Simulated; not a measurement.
Cell and atoms of liquid or glassy (it is in mid-quench) Si₂₄C₄₀: The frame is taken from the quench, at a set temperature of 2537 K (mean kinetic temperature of the ramp that ends there 2723 K), run with the CHGNet potential and a short-range wall. The volume is set by the preparation, not predicted. It is a model cell: composition and starting density were chosen by hand, and all elements were melted together. Levels lie close to the Fermi energy in this frame, and no moments were tried. The stretch lasted under a few ps.

```
CELL_PARAMETERS angstrom
      8.84117     0.00000     0.00000
      0.00000     8.84117     0.00000
      0.00000     0.00000     8.84117
ATOMIC_POSITIONS crystal
  Si 0.44428 0.43788 0.15222
  Si 0.69692 0.77344 0.68108
  Si 0.60848 0.61206 0.27426
  Si 0.14108 0.98801 0.61551
  Si 0.64162 0.32969 0.99492
  Si 0.44690 0.16541 0.87494
  Si 0.72951 0.00557 0.81815
  Si 0.31935 0.29431 0.63391
  Si 0.40899 0.85691 0.80968
  Si 0.29621 0.64175 0.60133
  Si 0.59224 0.96688 0.10837
  Si 0.81549 0.95805 0.38162
  Si 0.97689 0.73588 0.25096
  Si 0.89065 0.67387 0.94767
  Si 0.52645 0.58091 0.93927
  Si 0.15946 0.46675 0.32354
  Si 0.64251 0.33883 0.34215
  Si 0.85673 0.47287 0.67949
  Si 0.11196 0.02815 0.94788
  Si 0.20924 0.85928 0.13489
  Si 0.15901 0.33000 0.96222
  Si 0.84656 0.41900 0.13310
  Si 0.28140 0.60889 0.99645
  Si 0.47541 0.12862 0.41093
  C  0.49808 0.96670 0.27110
  C  0.49774 0.30862 0.72659
  C  0.27731 0.09732 0.59055
  C  0.43016 0.34590 0.98388
  C  0.40248 0.34099 0.36147
  C  0.92547 0.34674 0.30000
  C  0.81481 0.21130 0.31808
  C  0.17419 0.12660 0.24627
  C  0.58956 0.06192 0.65756
  C  0.89260 0.23325 0.57778
  C  0.71072 0.45622 0.82135
  C  0.08863 0.55963 0.91222
  C  0.27371 0.90712 0.94385
  C  0.64490 0.13911 0.51383
  C  0.96849 0.84885 0.45401
  C  0.01845 0.90799 0.14510
  C  0.32113 0.96535 0.47607
  C  0.66513 0.52219 0.59424
  C  0.92250 0.03585 0.10301
  C  0.62171 0.12009 0.98265
  C  0.07054 0.65393 0.63846
  C  0.38597 0.62855 0.78183
  C  0.79084 0.14599 0.46637
  C  0.80432 0.65322 0.14142
  C  0.85453 0.09434 0.21266
  C  0.09400 0.26652 0.24844
  C  0.68352 0.51014 0.42874
  C  0.16278 0.64328 0.21500
  C  0.25181 0.01367 0.32234
  C  0.85882 0.83395 0.79975
  C  0.50182 0.80949 0.33802
  C  0.00240 0.77671 0.59196
  C  0.60711 0.43566 0.71420
  C  0.03174 0.56115 0.76372
  C  0.55549 0.89958 0.62756
  C  0.01785 0.16618 0.69056
  C  0.31335 0.43245 0.48552
  C  0.44271 0.84717 0.48995
  C  0.56081 0.79492 0.96077
  C  0.08841 0.20678 0.82244
```

Method: PBE, scalar-relativistic without spin-orbit coupling (plane waves to 420 eV, PAW). Sampling: one k-point at (1/4, 1/4, 1/4); Fermi-Dirac width 0.1 eV; no spin polarisation. One k-point is coarse where levels lie close to the Fermi energy, as here: forces can move by some tenths of an eV/Å on a denser mesh.

**Question.** What static pressure (without the ions' kinetic part) does the frame have on this sampling and cutoff?

**Answer.** 6.25 GPa

**Question.** List the forces that the calculation returns.

**Answer.** 
```
atom     Fx     Fy     Fz
----  -----  -----  -----
Si1   -1.07   1.53   5.06
Si2    1.06  -4.67   0.09
Si3    0.58   3.76  -1.37
Si4   -7.14  -4.23   1.67
Si5    3.08  -0.84  -0.65
Si6    0.30  -0.09  -1.05
Si7    0.17   2.01   1.99
Si8   -0.50  -0.72   0.25
Si9    2.53  -2.29  -0.31
Si10   0.71  -0.71  -1.30
Si11   1.45  -2.25  -4.79
Si12   0.49  -1.51   0.06
Si13  -1.16  -0.62   0.88
Si14   0.47   0.45  -0.46
Si15   1.37   2.78  -1.98
Si16   0.57  -0.95   0.70
Si17  -1.85  -0.57  -0.92
Si18   1.52  -2.71  -0.04
Si19  -2.61   1.50  -0.01
Si20   3.03  -1.16   2.79
Si21  -0.47   1.96   1.08
Si22  -0.42   2.83  -2.02
Si23  -3.12   0.69  -0.28
Si24  -2.89   0.54  -2.19
C25   -0.13  -1.84   1.69
C26    1.51   2.42  -1.45
C27    6.80   3.70  -0.88
C28   -1.54  -1.45  -1.30
C29    0.61  -0.30   0.03
C30    3.85  -2.98   0.61
C31    0.48   1.98  -2.63
C32    0.27   0.68   3.11
C33    2.53  -0.46  -0.68
C34    3.54  -0.36   4.95
C35    1.38  -1.15   7.98
C36   -0.91  -0.34   0.91
C37   -1.91   0.55   1.67
C38   -3.96  -0.85   3.27
C39    0.46  -1.61   0.57
C40   -2.69   0.08  -2.52
C41   -1.58   2.23  -1.48
C42    1.59   3.58  -3.93
C43    5.81  -2.85  -5.00
C44    1.98  -0.34  -1.21
C45    4.04  -2.19   0.17
C46   -0.21   0.98   1.07
C47    4.86   1.86   3.52
C48   -0.05  -2.06   1.05
C49   -4.30   0.78   4.78
C50    0.57   1.10  -0.12
C51   -0.49   1.22   2.49
C52    0.51   0.47  -0.02
C53   -0.88  -0.35  -2.27
C54   -1.01  -0.05  -0.40
C55    0.97   1.96   0.42
C56   -1.21   3.14  -2.00
C57   -4.77  -3.43  -2.49
C58   -1.19   0.17  -1.17
C59   -4.72  -0.24  -1.40
C60   -5.05  -0.06  -4.20
C61   -1.08   1.22  -2.45
C62   -0.91  -1.54   1.34
C63    0.44   1.58   0.75
C64    0.30   0.02  -0.01
```
(forces in eV/Å)
